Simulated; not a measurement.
The reference is NiSb in the NiAs type structure (space group P6_3/mmc, No. 194; not spin-polarised; relaxed with 0.1 eV smearing).

```xyz
4
Lattice="3.9806 0.0000 0.0000 -1.9903 3.4473 0.0000 0.0000 0.0000 5.1526" Properties=species:S:1:pos:R:3 pbc="T T T"
Ni     0.0000     0.0000     0.0000
Ni     0.0000     0.0000     2.5763
Sb     0.0000     2.2982     1.2882
Sb     1.9903     1.1491     3.8645
```

Cartesian axes are those of the cell as printed.

The values are results of PBE (plane waves to 420 eV, PAW, no spin-orbit coupling), not measurements.

Perturbation: the cell is stretched by 4.45 % along z with no lateral relaxation, atoms relaxed at fixed cell.

Stress of the strained cell less that of the base (GPa, compression positive):
```
   -3.0     0.0     0.0
    0.0    -3.0     0.0
    0.0     0.0    -6.6
```

Question: Which secant stiffness values (nonlinear terms included at this strain) does this give?

Answer: −Δσ_ii/ε with ε = 0.0445: C33 ≈ 148 GPa, C13 ≈ 67 GPa and C23 ≈ 67 GPa.

As a check, the harmonic strain energy −½ V₀ Δσ:ε is 16 meV/atom; the computed energy rise is 17 meV/atom.

Stability against distortions was not tested. All final runs are without spin polarisation.

The program is a quantum-chemistry and plane-wave code.
